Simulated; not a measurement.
**VBiO₄ (space group I4_1/a, No. 88)**

```
CELL_PARAMETERS angstrom
     -2.55364     2.55364     5.78801
      2.55364    -2.55364     5.78801
      2.55364     2.55364    -5.78801
ATOMIC_POSITIONS crystal
  Bi 0.75000 0.25000 0.50000
  Bi 0.00000 0.00000 0.00000
  V  0.25000 0.75000 0.50000
  V  0.50000 0.50000 0.00000
  O  0.07966 0.96885 0.39014
  O  0.57871 0.68952 0.60986
  O  0.71885 0.82871 0.38919
  O  0.43952 0.32966 0.61081
  O  0.67034 0.28115 0.10986
  O  0.17129 0.56048 0.89014
  O  0.03115 0.42129 0.11081
  O  0.31048 0.92034 0.88919
```

Method: PBEsol (PAW; 420 eV plane waves; no spin-orbit coupling), earlier PAW set. Γ-centred 7×7×7 mesh, Fermi–Dirac width 0.05 eV.

| Quantity | Value |
|---|---|
| Volume per atom | 12.58 Å³ |
| Density | 7.13 g/cm³ |
| Band gap | 2.14 eV, indirect, Γ–X (71 % along) → a point between Γ and S_0 |
| Total energy | -2895.834 eV/atom (σ→0; compares only within this code and set-up) |

Spin-orbit coupling, missing from the scalar runs, can matter with Bi. Stability against distortions was not tested. Starting moments died away, as expected for vanadium with an empty d shell. All final runs are without spin polarisation.
